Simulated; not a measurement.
Amorphous B₆₀O₉₀, 150 atoms at 1.71 g/cm³, one PBE-relaxed geometry, zone centre. Methods: PBE-D3(BJ), scalar-relativistic without spin-orbit coupling; r2SCAN, scalar-relativistic without spin-orbit coupling; HSE06-D3(BJ), scalar-relativistic without spin-orbit coupling. Plane waves to 420 eV (r2SCAN 500 eV); exact exchange is cut at the cell's faces. At PBE the levels at both edges of the gap are localised (band-tail or defect states), and the nearest spread-out levels lie 6.2 eV apart at the zone centre. All rungs ran without spin polarisation.

The cell was made by melting and quenching with the CHGNet potential and then relaxed with DFT. O atoms were pushed apart under 1.9 Å during the dynamics, to hinder bonds among them. The hot cell started wider than the set density and was brought back towards it in steps. It is the lowest in DFT energy of 4 quenches. It is a model cell: composition and starting density were chosen by hand, and all elements were melted together. The geometry includes D3(BJ) dispersion. Its density started from a set value of 1.83 and ended at 1.71 g/cm³. Cooling (nominally 170 K/ps over its main leg) ran many orders faster than in experiment, which tends to leave more defects and strain. One small periodic cell is one sample of the glass; other quenches scatter about these values. Volume and shape were free in the relaxation.

The relaxation ran on the zone centre alone. At PBE the gap between localised states is 4.84 eV on a 2×2×2 Γ-centred mesh, and the spacing at the zone centre alone 4.84 eV.

What zone-centre spacing does r2SCAN give, roughly?

5.59 eV (+0.75 eV against PBE).

What zone-centre spacing does HSE06 give, roughly?

6.69 eV (+1.85 eV against PBE).

The highest filled and the lowest empty state spread over these numbers of atoms (participation numbers): PBE: 5.2 and 10.1; r2SCAN: 4.8 and 10.4; HSE06: 4.1 and 10.5.
